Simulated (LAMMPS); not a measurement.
MD of SiO2 (quartz) at zero pressure, 1080 atoms, as a crystal; each row is its own run.

All values are model results, not measurements: classical MD, pair style vashishta, file SiO.1990.vashishta (LAMMPS).

```
T (K)  volume (Å³/atom)
-----  ----------------
200              11.980
1080             12.306
1440             12.457
1800             12.629
2160             12.842
```

Fit a straight line, y = a + b x, to these rows (x is the first column, y the second) and predict the run at x = 300.

Least squares gives a = 11.865 and b = 0.0004323. At x = 300 the fit predicts 11.995 Å³/atom. The run itself gave 12.0177 ± 0.0004 Å³/atom, so the fit is 0.19 % low.

Caution (rows 1080; 1440; 1800; 2160): in nature this polymorph isn't the stable one over the whole range of temperature at this pressure, and short runs keep a crystal in its starting form.

Caution (rows 1080; 1440; 1800; 2160): a run this short can hold a crystal over, or a liquid under, the potential's own melting point, which these runs don't give.
